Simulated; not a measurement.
A periodic model of amorphous alumina (Al32O48):

```yaml
crystal:
  lattice:
    - [9.84202, -0.01916, 0.06247]
    - [-0.01916, 9.76332, -0.14966]
    - [0.06247, -0.14966, 9.85163]
  atoms:
    - { symbol: Al, position: [0.64654, 0.19016, 0.15875] }
    - { symbol: Al, position: [0.03405, 0.02167, 0.03118] }
    - { symbol: Al, position: [0.47520, 0.64774, 0.86656] }
    - { symbol: Al, position: [0.52649, 0.33319, 0.81822] }
    - { symbol: Al, position: [0.50757, 0.94381, 0.96819] }
    - { symbol: Al, position: [0.23929, 0.94372, 0.75819] }
    - { symbol: Al, position: [0.75755, 0.29371, 0.62733] }
    - { symbol: Al, position: [0.97785, 0.77396, 0.75663] }
    - { symbol: Al, position: [0.62561, 0.47031, 0.08744] }
    - { symbol: Al, position: [0.27114, 0.26577, 0.75787] }
    - { symbol: Al, position: [0.46052, 0.47559, 0.56909] }
    - { symbol: Al, position: [0.71272, 0.79364, 0.80715] }
    - { symbol: Al, position: [0.47756, 0.78281, 0.58806] }
    - { symbol: Al, position: [0.36679, 0.19110, 0.07168] }
    - { symbol: Al, position: [0.87758, 0.72308, 0.07279] }
    - { symbol: Al, position: [0.50004, 0.19058, 0.44112] }
    - { symbol: Al, position: [0.20563, 0.84273, 0.45730] }
    - { symbol: Al, position: [0.97829, 0.91565, 0.32482] }
    - { symbol: Al, position: [0.04044, 0.41586, 0.47686] }
    - { symbol: Al, position: [0.18466, 0.14318, 0.33510] }
    - { symbol: Al, position: [0.17996, 0.73410, 0.97266] }
    - { symbol: Al, position: [0.81961, 0.49725, 0.26709] }
    - { symbol: Al, position: [0.43346, 0.67909, 0.29521] }
    - { symbol: Al, position: [0.76862, 0.10898, 0.86759] }
    - { symbol: Al, position: [0.04935, 0.09137, 0.59854] }
    - { symbol: Al, position: [0.76673, 0.57138, 0.56659] }
    - { symbol: Al, position: [0.38539, 0.40811, 0.25050] }
    - { symbol: Al, position: [0.71466, 0.81625, 0.35455] }
    - { symbol: Al, position: [0.10959, 0.61415, 0.26189] }
    - { symbol: Al, position: [0.19299, 0.54010, 0.71202] }
    - { symbol: Al, position: [0.73415, 0.01350, 0.57299] }
    - { symbol: Al, position: [0.45133, 0.96301, 0.27873] }
    - { symbol: O, position: [0.64602, 0.08061, 0.00613] }
    - { symbol: O, position: [0.40258, 0.01628, 0.10675] }
    - { symbol: O, position: [0.87414, 0.41916, 0.55209] }
    - { symbol: O, position: [0.85067, 0.83969, 0.20930] }
    - { symbol: O, position: [0.10916, 0.99909, 0.44309] }
    - { symbol: O, position: [0.14577, 0.38453, 0.77593] }
    - { symbol: O, position: [0.56159, 0.48710, 0.91872] }
    - { symbol: O, position: [0.15060, 0.91562, 0.94222] }
    - { symbol: O, position: [0.05484, 0.91259, 0.68155] }
    - { symbol: O, position: [0.69522, 0.26324, 0.80379] }
    - { symbol: O, position: [0.09849, 0.24625, 0.46443] }
    - { symbol: O, position: [0.87847, 0.14574, 0.63187] }
    - { symbol: O, position: [0.34498, 0.68815, 0.98443] }
    - { symbol: O, position: [0.63804, 0.45314, 0.61753] }
    - { symbol: O, position: [0.74028, 0.34516, 0.19335] }
    - { symbol: O, position: [0.78283, 0.57516, 0.10693] }
    - { symbol: O, position: [0.51666, 0.53934, 0.21039] }
    - { symbol: O, position: [0.27632, 0.55621, 0.26492] }
    - { symbol: O, position: [0.06438, 0.03983, 0.20626] }
    - { symbol: O, position: [0.99397, 0.47873, 0.30641] }
    - { symbol: O, position: [0.37304, 0.56129, 0.72251] }
    - { symbol: O, position: [0.35530, 0.08841, 0.39308] }
    - { symbol: O, position: [0.06926, 0.75870, 0.36766] }
    - { symbol: O, position: [0.59958, 0.78708, 0.95417] }
    - { symbol: O, position: [0.42449, 0.30935, 0.66557] }
    - { symbol: O, position: [0.32538, 0.82963, 0.32117] }
    - { symbol: O, position: [0.60295, 0.88751, 0.50918] }
    - { symbol: O, position: [0.05849, 0.67857, 0.09769] }
    - { symbol: O, position: [0.14472, 0.54442, 0.54229] }
    - { symbol: O, position: [0.37678, 0.24642, 0.90403] }
    - { symbol: O, position: [0.50366, 0.30128, 0.12382] }
    - { symbol: O, position: [0.92211, 0.11862, 0.95095] }
    - { symbol: O, position: [0.11438, 0.67404, 0.81138] }
    - { symbol: O, position: [0.25888, 0.26082, 0.20369] }
    - { symbol: O, position: [0.83663, 0.93642, 0.43928] }
    - { symbol: O, position: [0.44630, 0.36148, 0.41345] }
    - { symbol: O, position: [0.57318, 0.71401, 0.71935] }
    - { symbol: O, position: [0.58975, 0.09895, 0.29683] }
    - { symbol: O, position: [0.30392, 0.84122, 0.60644] }
    - { symbol: O, position: [0.19819, 0.11291, 0.70338] }
    - { symbol: O, position: [0.56407, 0.81422, 0.25452] }
    - { symbol: O, position: [0.72728, 0.96750, 0.75320] }
    - { symbol: O, position: [0.64326, 0.17214, 0.54491] }
    - { symbol: O, position: [0.40482, 0.95220, 0.82664] }
    - { symbol: O, position: [0.83315, 0.69823, 0.67903] }
    - { symbol: O, position: [0.46142, 0.63641, 0.47364] }
    - { symbol: O, position: [0.75865, 0.62803, 0.39380] }
    - { symbol: O, position: [0.87473, 0.79561, 0.91149] }
```

Methods: PBE, scalar-relativistic without spin-orbit coupling; r2SCAN, scalar-relativistic without spin-orbit coupling; HSE06, scalar-relativistic without spin-orbit coupling. Neutral PBE cell, which sets geometry, pressure and energy: sampling: a 2×2×2 Γ-centred mesh; Fermi-Dirac width 0.02 eV; no spin polarisation. Exact exchange is cut at the faces of this 10 Å cell, which leaves hybrid gaps a finite-size error.

A CHGNet melt-quench gave the starting glass, which DFT then relaxed. O atoms were pushed apart during the dynamics, to hinder bonds among them. The hot cell started wider than the set density and was brought back towards it in steps. It is the lowest in DFT energy of 2 quenches. It is a model cell: composition and starting density were chosen by hand, and all elements were melted together. No dispersion term was used. Cooling ran many orders faster than in experiment, which tends to leave more defects and strain. Values belong to this one cell and scatter from quench to quench. Volume and shape were free in the relaxation.

**Question.** Give the pressure, the energy against reference phases and the spacing of the highest filled and lowest empty levels.

**Answer.** 
| Item | Value |
|---|---|
| Pressure on a 2×2×2 Γ-centred mesh | 0.06 GPa |
| Largest force and stress component on that mesh (the relaxation ran on the zone centre alone) | 0.03 eV/Å and 0.1 GPa |
| Energy relative to corundum (lowest mix at this level among the phases computed, not always the ambient ones) | 0.140 eV/atom |
| Level gap on a 2×2×2 Γ-centred mesh (PBE) | 3.30 eV |
| Level gap at the zone centre (PBE) | 3.29 eV |
| Level gap at the zone centre (r2SCAN) | 3.89 eV |
| Level gap at the zone centre (HSE06) | 4.93 eV |
| Distance between the nearest levels spread over more than a fifth of the atoms or a third of the atoms of their main element (six at least) (PBE, zone centre) | 4.04 eV |

**Question.** At PBE and the zone centre, how localised are the states just below and above the Fermi level (participation number: the atoms over which a state spreads)?

**Answer.** The highest filled state is spread over 4.9 atoms' worth, largest on O38, with weights by element (charge in smoothed Voronoi cells) O 0.95, Al 0.05. The lowest empty state is spread over 47.7 atoms' worth, largest on Al2, with weights by element (charge in smoothed Voronoi cells) O 0.59, Al 0.41.

At PBE the levels at the filled edge of the gap are localised (band-tail or defect states), and the nearest spread-out levels lie 4.0 eV apart at the zone centre.

Neighbours within Al-Al 2.66 Å, Al-O 2.22 Å, O-O 1.58 Å count as bonded. Two cations that share two anions don't count as bonded, nor two that share one unless they lie closer than Al-Al 2.59 Å.
